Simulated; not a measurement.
The starting structures come from a database of crystals and need not be the phases stable at ambient conditions.

Evanescent states of Cd(InTe2)2 (I-4, not sure to be the ambient phase, 7 atoms a cell, 36.4 Å³ an atom) along the normal of (110)

The numbers are results of r2SCAN (plane waves, PAW), not measurements.

The gap is the functional's own. No spin-orbit coupling.

Energies count from the valence-band top; κ is the least over a 4×4 mesh across the current.

```
E (eV)  κ (1/Å)  where
------  -------  -----
0.04      0.033      Γ
0.12      0.055      Γ
0.20      0.068      Γ
0.28      0.078      Γ
0.36          …      Γ
0.44          …      Γ
0.52          …      Γ
0.60          …      Γ
0.68          …      Γ
0.76          …      Γ
0.84          …      Γ
0.92          …      Γ
1.00          …      Γ
1.08      0.080      Γ
1.16      0.070      Γ
1.24      0.055      Γ
1.32      0.028      Γ
```

Problem. What belongs in the gaps?

Solution. 
- 0.36, κ (1/Å): 0.085
- 0.44, κ (1/Å): 0.091
- 0.52, κ (1/Å): 0.094
- 0.60, κ (1/Å): 0.097
- 0.68, κ (1/Å): 0.097
- 0.76, κ (1/Å): 0.097
- 0.84, κ (1/Å): 0.095
- 0.92, κ (1/Å): 0.092
- 1.00, κ (1/Å): 0.087
